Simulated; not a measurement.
Consider the following.

```xyz
2
Lattice="0.0000 2.9609 2.9609 2.9609 0.0000 2.9609 2.9609 2.9609 0.0000" Properties=species:S:1:pos:R:3 pbc="T T T"
Hg     0.0000     0.0000     0.0000
S      4.4414     4.4414     4.4414
```

No spin polarisation.

The values are results of PBEsol/PAW, no spin-orbit coupling, earlier PAW set, not measurements. Settings: 10×10×10 k-points, 0.05 eV Fermi–Dirac smearing.

### Question
Predict the band gap, pressure and space group.

### Answer
```json
{
  "band_gap": "zero",
  "pressure": "-1.3 GPa",
  "space_group": "F-43m (No. 216)"
}
```

A case with no gap was solved on a k-mesh chosen for an insulator, which is coarse for it. With Hg present, leaving out spin-orbit coupling can change the band edges. The cells carry an imposed strain or load. Stability against distortions was not tested. The final runs are not spin-polarised. The cell was made from HgS in the zinc blende structure (space group F-43m, No. 216) by this change: isotropic strain +0.78 %. A zero or small gap of HgS can be the functional's error rather than a property of the material.
